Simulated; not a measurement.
Start of a relaxation of (BeTe)4/(HgS)5 zinc blende (111) superlattice on BeTe (HgS held in this type, which need not be the stable form):

```
CELL_PARAMETERS angstrom
      4.00496     0.00000     0.00000
     -2.00248     3.46840     0.00000
      0.00000     0.00000    31.14786
ATOMIC_POSITIONS crystal
  Be 0.00000 0.00000 0.00000
  Te 0.00000 0.00000 0.07874
  Be 0.33333 0.66667 0.10498
  Te 0.33333 0.66667 0.18372
  Be 0.66667 0.33333 0.20996
  Te 0.66667 0.33333 0.28870
  Be 0.00000 0.00000 0.31494
  Te 0.00000 0.00000 0.39368
  Hg 0.33333 0.66667 0.42130
  S  0.33333 0.66667 0.50831
  Hg 0.66667 0.33333 0.53732
  S  0.66667 0.33333 0.62433
  Hg 0.00000 0.00000 0.65333
  S  0.00000 0.00000 0.74034
  Hg 0.33333 0.66667 0.76935
  S  0.33333 0.66667 0.85636
  Hg 0.66667 0.33333 0.88536
  S  0.66667 0.33333 0.97238
```

Level of theory: PBE (plane waves to 420 eV, PAW). Scalar-relativistic, without spin–orbit coupling. Its k-point mesh 9×9×1, Fermi–Dirac width 0.01 eV.

Held fixed: cell quantities a, b, angles; free forces relaxed under 0.02 eV/Å.

Q: What does it relax into, and how much energy is released?

A: The energy falls by 1.796 eV, and the end has space group P3m1, which the start had and the run cannot lower.

```
CELL_PARAMETERS angstrom
      4.00496     0.00000     0.00000
     -2.00248     3.46840     0.00000
      0.00000     0.00000    31.47652
ATOMIC_POSITIONS crystal
  Be 0.00000 0.00000 0.99321
  Te 0.00000 0.00000 0.07121
  Be 0.33333 0.66667 0.09705
  Te 0.33333 0.66667 0.17497
  Be 0.66667 0.33333 0.20092
  Te 0.66667 0.33333 0.27898
  Be 0.00000 0.00000 0.30488
  Te 0.00000 0.00000 0.38260
  Hg 0.33333 0.66667 0.43369
  S  0.33333 0.66667 0.51170
  Hg 0.66667 0.33333 0.54857
  S  0.66667 0.33333 0.62795
  Hg 0.00000 0.00000 0.66386
  S  0.00000 0.00000 0.74395
  Hg 0.33333 0.66667 0.77897
  S  0.33333 0.66667 0.85975
  Hg 0.66667 0.33333 0.89435
  S  0.66667 0.33333 0.97646
```
